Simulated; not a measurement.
HgTe (zinc blende type) under epitaxial strain on (111)

In-plane vectors held, the normal and the atoms relaxed at PBE; strains carry about 0.1 % of mesh error. Materials are held in the type named, stable or not.

Methods: PBE (plane waves to 420 eV, PAW); r2SCAN (plane waves to 500 eV, PAW); PBE with spin-orbit coupling (plane waves to 420 eV, PAW); HSE06 (plane waves to 420 eV, PAW); HSE06 with spin-orbit coupling (plane waves to 420 eV, PAW). Geometries and values that name no level are of the first. Values not marked SOC have no spin–orbit coupling. HSE06 ran on meshes of its own (6×6×2); its edges and gaps are taken over the mesh and over extra points off it, mostly where PBE has its edges. Bands can cross between these points, so the HSE06+SOC gaps of 0.03 and 0.04 eV are upper bounds and don't show that strain opens a gap.

```
in-plane lattice of  strain a1 (%)  strain a2 (%)  strain along the normal (%)  PBE gap (eV)  HSE06 gap (eV)  HSE06+SOC gap (eV)
-------------------  -------------  -------------  ---------------------------  ------------  --------------  ------------------
CdSe                         -6.84          -6.84                        +5.54          0.00            0.00                0.04
HgSe                         -5.87          -5.87                        +4.69          0.00            0.00                0.03
MgTe                         -2.12          -2.12                        +1.57          0.00            0.00                0.00
CdTe                         -0.46          -0.46                   (withheld)          0.00            0.00                0.00
InSb                         -0.22          -0.22                        +0.15          0.00            0.00                0.00
```

**Question.** Fill in the missing entries.

**Answer.** 
- CdTe, strain along the normal (%): +0.35
